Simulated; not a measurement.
# (Hf,Zr,Si)OO: Hf3Zr2O16Si3

A 24-atom cell of (Hf,Zr,Si)OO started in the polar orthorhombic (Pca2_1) structure, site fractions Hf 0.375, Zr 0.250, Si 0.375, short-range order -0.19 among the nearest mixed sites of the first mixed sublattice (0 is random, a negative value favours unlike neighbours), space group P1 at the end, its cell sheared by up to 6° against the end member's.

Methods: PBE (plane waves to 420 eV, PAW); PBE with spin-orbit coupling (plane waves to 420 eV, PAW); HSE06 (plane waves to 420 eV, PAW). Geometries and values that name no level are of the first. Values not marked SOC have no spin–orbit coupling; PBE gaps are too small against experiment. Its k-point mesh 4×4×4, Fermi–Dirac width 0.01 eV. HSE06 ran on meshes of its own (3×3×3); its edges and gaps are taken over the mesh and over extra points off it, mostly where PBE has its edges.

volume per atom: 11.26 Å³
Hf–O bonds (within 1.22 times the sum of covalent radii): 2.222 Å on average, from 1.946 to 2.910 (21)
O–Si bonds (within 1.22 times the sum of covalent radii): 1.760 Å on average, from 1.643 to 1.903 (15)
O–Zr bonds (within 1.22 times the sum of covalent radii): 2.184 Å on average, from 1.939 to 2.617 (13)
check of the structure type: not passed: over a tenth of the atoms count other neighbours than the ideal type within 1.2 times their shortest bond (scaled by covalent radii), so no mixing enthalpy is given
PBE gap over the mesh and listed points off it: 3.96 eV
HSE06 gap (3×3×3 mesh): 5.58 eV
PBE+SOC gap over the mesh and listed points off it: 3.95 eV

```yaml
crystal:
  lattice:
    - [-0.65790, 4.65416, 4.93934]
    - [-0.23327, -4.99404, 5.26721]
    - [5.75911, -5.04997, -0.30148]
  atoms:
    - { symbol: Hf, position: [0.19220, 0.98566, 0.01642] }
    - { symbol: Hf, position: [0.71191, 0.45015, 0.04795] }
    - { symbol: Zr, position: [0.13601, 0.55393, 0.91453] }
    - { symbol: Si, position: [0.66599, 0.00265, 0.96460] }
    - { symbol: Si, position: [0.68341, 0.04213, 0.37941] }
    - { symbol: Zr, position: [0.26903, 0.46830, 0.49183] }
    - { symbol: Si, position: [0.77756, 0.38219, 0.52416] }
    - { symbol: Hf, position: [0.27938, 0.93992, 0.53680] }
    - { symbol: O, position: [0.39357, 0.01986, 0.33126] }
    - { symbol: O, position: [0.87471, 0.48247, 0.36438] }
    - { symbol: O, position: [0.32435, 0.61910, 0.68845] }
    - { symbol: O, position: [0.79734, 0.12558, 0.61508] }
    - { symbol: O, position: [0.50747, 0.32798, 0.15679] }
    - { symbol: O, position: [0.00341, 0.87871, 0.16023] }
    - { symbol: O, position: [0.03304, 0.32277, 0.80109] }
    - { symbol: O, position: [0.63462, 0.79756, 0.89129] }
    - { symbol: O, position: [0.83366, 0.77597, 0.59232] }
    - { symbol: O, position: [0.35403, 0.14800, 0.66540] }
    - { symbol: O, position: [0.91984, 0.10078, 0.35827] }
    - { symbol: O, position: [0.50639, 0.53931, 0.41469] }
    - { symbol: O, position: [0.25759, 0.79259, 0.92185] }
    - { symbol: O, position: [0.66504, 0.26778, 0.87650] }
    - { symbol: O, position: [0.56295, 0.98134, 0.12798] }
    - { symbol: O, position: [0.06851, 0.44728, 0.15868] }
```
